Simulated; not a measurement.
The parent structure is Cs2SnI6 (space group Fm-3m, No. 225).

```
CELL_PARAMETERS angstrom
      0.00000     6.01654     6.01654
      6.01654     0.00000     6.01654
      6.01654     6.01654     0.00000
ATOMIC_POSITIONS crystal
  Cs 0.25000 0.25000 0.25000
  Cs 0.75000 0.75000 0.75000
  Sn 0.00000 0.00000 0.00000
  I  0.75807 0.24193 0.24193
  I  0.24193 0.75807 0.75807
  I  0.24193 0.75807 0.24193
  I  0.75807 0.24193 0.75807
  I  0.24193 0.24193 0.75807
  I  0.75807 0.75807 0.24193
```

Cartesian axes are those of the cell as printed.

The values are results of PBE (PAW, no spin-orbit coupling), not measurements.

Base values:

The gap character is direct at Γ and the band gap is 0.25 eV.

One thing is altered: the cell is stretched by 5.67 % along z with no lateral relaxation, atoms relaxed at fixed cell.

**Question.** Predict the new gap character.

**Answer.** The gap character stays direct at Γ.

**Question.** What does the calculation give for the stress after the change?

**Answer.** The stress (xx, yy, zz, yz, xz, xy; compression positive) comes out as (-0.22, -0.22, -0.45, 0.00, 0.00, 0.00) GPa.

**Question.** Estimate the effect on the largest internal atomic displacement.

**Answer.** The largest internal atomic displacement comes out as 0.140 Å.

**Question.** What does the calculation give for the band gap after the change?

**Answer.** The band gap rises by 0.04 eV, from 0.25 eV to 0.29 eV.

With I present, leaving out spin-orbit coupling can change the band edges. The cells carry an imposed strain or load. No phonon test of stability was made. A zero or small gap of Cs2SnI6 can be the functional's error rather than a property of the material. Labels are those of the standard path for the cell's own space group.
